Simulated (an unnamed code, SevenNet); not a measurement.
Tetragonal perovskite PbTiO3, elastic constant C13

Reference value: 70 GPa (measured, room temperature, not corrected to a static lattice; as tabulated in arXiv:0803.1729).

Task: Put these levels in order of the elastic constant C13 that they give for tetragonal perovskite PbTiO3, smallest first: LDA (unnamed code), PBE (unnamed code), SevenNet-0 (SevenNet), r²SCAN (unnamed code).

Result: SevenNet-0 (39.1 GPa), PBE (44.7 GPa), r²SCAN (64.9 GPa), LDA (90.0 GPa)

Unless a cell is named, each level is at its own relaxed cell (SevenNet-0 14.26, LDA 12.05, PBE 14.10, r²SCAN 13.25 Å³/atom).

Differences against the reference: SevenNet-0 -44 %, LDA +29 %, PBE -36 %, r²SCAN -7.3 %.

The reference has no zero-point or thermal correction, while the calculations are for a static lattice, so the differences are not the levels' errors alone.  Density-functional levels without +SOC have no spin–orbit coupling. Each level is taken at its own relaxed cell. Cutoffs differ between the levels. The unnamed code's density-functional and Hartree–Fock values are scalar-relativistic unless marked +SOC, with PAW data made under PBE.

Machine-learned potentials (SevenNet-0) are trained on DFT data, which may include these solids.

Differences are worked out from the printed values.
